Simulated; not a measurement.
Start of a relaxation of PtS2 on GaS (PtS2 octahedral (1T); layers strained to one cell):

```
CELL_PARAMETERS angstrom
      3.59134     0.00000     0.00000
     -1.79567     3.11019     0.00000
      0.00000     0.00000    28.20000
ATOMIC_POSITIONS crystal
  S  0.66667 0.33333 0.31915
  Ga 0.33333 0.66667 0.35780
  Ga 0.33333 0.66667 0.44504
  S  0.66667 0.33333 0.48369
  S  0.66667 0.33333 0.59362
  Pt 0.33333 0.66667 0.63723
  S  0.00000 0.00000 0.68085
```

Computed with PBE+D3(BJ) (plane waves to 420 eV, PAW). Spin–orbit coupling is left out. Its k-point mesh 9×9×1, Fermi–Dirac width 0.01 eV. A dipole correction is on.

Held fixed: the whole cell; free forces relaxed under 0.012 eV/Å.

Q: What does it relax into, and how much energy is released?

A: The energy falls by 0.081 eV, and the end has space group P3m1, which the start had and the run cannot lower; the largest move of an atom within the cell is 0.291 Å (S5).

```
CELL_PARAMETERS angstrom
      3.59134     0.00000     0.00000
     -1.79567     3.11019     0.00000
      0.00000     0.00000    28.20000
ATOMIC_POSITIONS crystal
  S  0.66667 0.33333 0.31201
  Ga 0.33333 0.66667 0.35074
  Ga 0.33333 0.66667 0.43759
  S  0.66667 0.33333 0.47628
  S  0.66667 0.33333 0.60395
  Pt 0.33333 0.66667 0.64688
  S  0.00000 0.00000 0.68993
```
